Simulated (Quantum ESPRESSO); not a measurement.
Troubleshooting Quantum ESPRESSO: a failed run on Sn4TeSe3 (Pm, 8 atoms in the cell). The aim is a self-consistent single point with DFT, LDA (PZ), plane waves, GBRV 1.5 ultrasoft (LDA) pseudopotentials.

Input as run:

```fortran
&CONTROL
   calculation = 'scf',
   prefix = 'sn4tese3',
   outdir = './tmp/',
   pseudo_dir = './',
   tprnfor = .true.,
   tstress = .true.,
/
&SYSTEM
   ibrav = -12,
   celldm(1) = 9.077904152,
   celldm(2) = 0.90336378132,
   celldm(3) = 2.53879934861,
   celldm(5) = -0.00836877199,
   nat = 8,
   ntyp = 3,
   ecutwfc = 40,
   ecutrho = 200,
   occupations = 'fixed',
   nbnd = 42,
   input_dft = 'tb09',
/
&ELECTRONS
   conv_thr = 1.0e-11,
/
ATOMIC_SPECIES
Sn   118.7100  sn_lda_v1.4.uspp.F.UPF
Te   127.6000  te_lda_v1.uspp.F.UPF
Se    78.9710  se_lda_v1.uspp.F.UPF
ATOMIC_POSITIONS {angstrom}
Sn    2.782805319    2.169798500    4.626365960
Sn    4.164536359    2.169798500   10.698265483
Sn    1.778065273    0.000000000    7.602191867
Sn    0.576576836    0.000000000    1.374921572
Te    0.057200474    0.000000000    4.352454850
Se    2.412521215    2.169798500    1.808715792
Se    4.725451937    2.169798500    7.934763370
Se    2.309815568    0.000000000   10.384231152
K_POINTS {automatic}
3 3 2  1 1 1
```

Log, with long lists cut:

```
 %%%%%%%%%%%%%%%%%%%%%%%%%%%%%%%%%%%%%%%%%%%%%%%%%%%%%%%%%%%%%%%%%%%%%%%%%%%%%%
     Error in routine set_dft_from_name (2):
     libxc needed for this functional
 %%%%%%%%%%%%%%%%%%%%%%%%%%%%%%%%%%%%%%%%%%%%%%%%%%%%%%%%%%%%%%%%%%%%%%%%%%%%%%

     stopping ...
```

### Question
From the messages shown, name the fault and mend the input.

### Answer
The fault is a functional that needs a library missing from this build. The functional is available through Libxc alone, and this build has none. To fix it, remove `input_dft`, so that the LDA of the pseudopotential files is used. A build with Libxc would not help here: TB09 is a meta-GGA, not the LDA aimed at, and Quantum ESPRESSO does not run meta-GGAs with ultrasoft pseudopotentials. The program stopped before any SCF iteration.

The sound input it was made from differs as follows (other fixes are possible):
```diff
-   input_dft = 'tb09',
```

With that input, the run converged in 17 iterations: free energy E − TS -10773.5278 eV; top of the valence band (on the code's own zero) 5.51 eV; gap on the k-point mesh 1.35 eV; pressure -5.51 GPa; largest force (vector length) 0.469 eV/Å (DFT, LDA (PZ), plane waves, GBRV 1.5 ultrasoft (LDA) pseudopotentials).

On the sound input: the starting cell comes from a database of computed structures (which also holds hypothetical and non-ambient phases and stackings), without a prior relaxation at this level. Its lattice was rescaled by a random factor within 2.5 % of one. Spin-orbit coupling is off. With a pressure of about -6 GPa the cell is away from its equilibrium volume at this level. The shifted mesh does not hold Γ, so a gap read on it misses any band edge there.
